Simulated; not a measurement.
Consider the following.

```
CELL_PARAMETERS angstrom
      5.54739    -1.66957     0.00000
      5.54739     1.66957     0.00000
     -0.99402     0.00000     5.76089
ATOMIC_POSITIONS crystal
  N  0.70134 0.70134 0.58582
  N  0.17418 0.17418 0.03198
  N  0.94320 0.94320 0.29448
  N  0.43186 0.43186 0.83331
  Ga 0.99586 0.99586 0.99563
  In 0.50389 0.50389 0.51134
  Ga 0.25277 0.25277 0.75666
  In 0.74690 0.74690 0.24078
```

No spin polarisation.

The values are results of r2SCAN/PAW, spin-orbit coupling left out, not measurements. k-mesh 10×10×6 (Γ-centred); smearing 0.05 eV (Fermi–Dirac).

Q: What is the computed valence-band top at Γ (three highest levels, from the VBM)?

A: 0.00, -0.11, -0.18 eV.

Q: Estimate the band gap.

A: 0.67 eV.

Q: Estimate the gap character (in this cell's own zone, which can be folded).

A: Direct at Γ.

Each cell is one ordered arrangement of few atoms, which overstates ordering effects compared with a random alloy. Whether these cells are dynamically stable was not tested. The cell was made from InN by this change: x(Ga) = 0.5, 8 atoms, Cm.
